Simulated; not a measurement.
Take Ag$_{3}$SI in the anti-perovskite structure (space group Pm-3m, No. 221; a = 4.8687 Å) as the base.

One thing is altered: hydrostatic tension (pressure −1 GPa).

Levels (PAW): PBEsol (420 eV, scalar-relativistic without spin-orbit coupling); PBEsol+SOC (420 eV, spin-orbit coupling included).

The geometry is relaxed with PBEsol.

| Quantity | Value |
|---|---|
| PBEsol lowest conduction level above the VBM at special points | Γ 0.67 eV; M 0.91 eV; X 2.54 eV; R 4.89 eV |
| PBEsol electron mass | 0.21 mₑ (at Γ) |
| PBEsol smallest direct gap | 0.91 eV |

How does going to PBEsol+SOC change the lowest conduction level above the VBM at special points, electron mass and smallest direct gap?

The lowest conduction level above the VBM at special points goes from Γ 0.67 eV; M 0.91 eV; X 2.54 eV; R 4.89 eV to Γ 0.49 eV; M 0.72 eV; X 2.35 eV; R 4.40 eV; the electron mass remains 0.21 mₑ (at Γ); the smallest direct gap shrinks by 0.19 eV to 0.72 eV.

Single points use the geometry relaxed with PBEsol. Differences between runs with and without spin-orbit coupling are approximate. With I present, leaving out spin-orbit coupling can change the band edges. Load acts through the strain it causes; cell and atoms are relaxed under it. Masses are band curvatures over ±0.01 Å⁻¹ around the edge. No phonon test of stability was made.
